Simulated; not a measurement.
Symmetric slabs, relaxed from ideal cuts in 1x1 cells, of elemental solids: work function (eV) by functional, in the program (plane waves, PAW). All structures are PBE's; the other columns are single points with references at the same level. No spin-orbit coupling, Hubbard U or dispersion.

```tsv
system	PBE	LDA	PBEsol	RPBE	r2SCAN
hcp Cd (22-41), ideal cut with outer spacing 0.38 Å	4.01	4.35	4.11	3.86	4.07
fcc Ag (221), ideal cut with outer spacing 0.69 Å	4.28	4.69	4.40	4.09	4.23
hcp Y (20-21), ideal cut with outer spacing 0.25 Å	3.19	3.35	3.23	3.09	3.25
fcc Ca (210), ideal cut with outer spacing 1.24 Å	2.70	2.84	2.74	2.62	2.71
fcc Ni, ferromagnetic (211), ideal cut with outer spacing 0.72 Å	4.77	5.15	4.88	4.59	–
fcc Rh (210), ideal cut with outer spacing 0.86 Å	4.56	4.94	4.67	4.38	4.52
hcp Re (20-21), ideal cut with outer spacing 0.19 Å	4.87	5.17	4.98	4.73	4.93
fcc Pb (211), ideal cut with outer spacing 1.03 Å	3.75	4.06	3.84	3.61	3.82
fcc La (211), ideal cut with outer spacing 1.08 Å	3.00	3.21	3.06	2.88	3.02
hcp Ti (20-21), ideal cut with outer spacing 0.20 Å	3.91	4.12	3.97	3.78	3.93
hcp Ti (21-32), ideal cut with outer spacing 0.59 Å	3.64	3.85	3.70	3.51	3.65
hcp Lu (21-32), ideal cut with outer spacing 0.71 Å	3.07	3.26	3.12	2.97	3.11
```

The rows are a random draw from the class, without slabs that broke up, higher cuts of a face and adsorbates that left their site. Mean shift from PBE over these rows: LDA 0.27 eV (from 0.13 to 0.41, 12 rows); PBEsol 0.08 eV (from 0.03 to 0.11, 12 rows); RPBE -0.14 eV (from -0.19 to -0.08, 12 rows); r2SCAN 0.02 eV (from -0.06 to 0.06, 11 rows).

The program is an electronic-structure code.
